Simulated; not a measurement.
wurtzite InP (P6_3mc): a fit under hydrostatic pressure (both signs)

Cell and atoms relaxed with PBEsol to each stress σ (compression positive); gaps by r2SCAN with spin-orbit coupling, rigid bands (plane waves, PAW). Unloaded cell: a = 4.149 Å, b = 4.149 Å, c = 6.810 Å, α = 90.00°, β = 90.00°, γ = 120.00°.

```tsv
σ (GPa)	ln(V/V₀) (%)	gap (eV)
0	0	1.166
-3.00	5.07	0.866
-2.00	3.23	0.973
-1.00	1.56	1.073
2.00	-2.81	1.331
4.00	-5.31	1.478
6.00	-7.58	1.608
```

Problem. Fit E_g = 1.166 eV + aσ + bσ² and ε = cσ + dσ² to the loaded rows by least squares.

Solution. a = 0.0905 eV/GPa, b = -0.00289 eV/GPa²; c = -1.53 %/GPa, d = 0.0462 %/GPa².

Problem. One run was withheld, at σ = 1.00 GPa. Predict its gap and its ln(V/V₀), then set them beside the run.

Solution. E_g = 1.166 + (0.0905)(1.00) + (-0.00289)(1.00)² = 1.254 eV and ε = (-1.53)(1.00) + (0.0462)(1.00)² = -1.48 %. The run gave 1.252 eV and -1.45 %, misses of 0.002 eV and 0.03 percentage points.

Gaps are resolved to about 0.01 eV; third decimals are kept for the arithmetic. Every relaxation keeps the wurtzite phase (space group P6_3mc under this load), so a transition, a distortion that breaks the symmetry or fracture can't show.

InP (P6_3mc) is not the form stable at room temperature and pressure; it is a metastable, high-pressure, high- or low-temperature or hypothetical form.
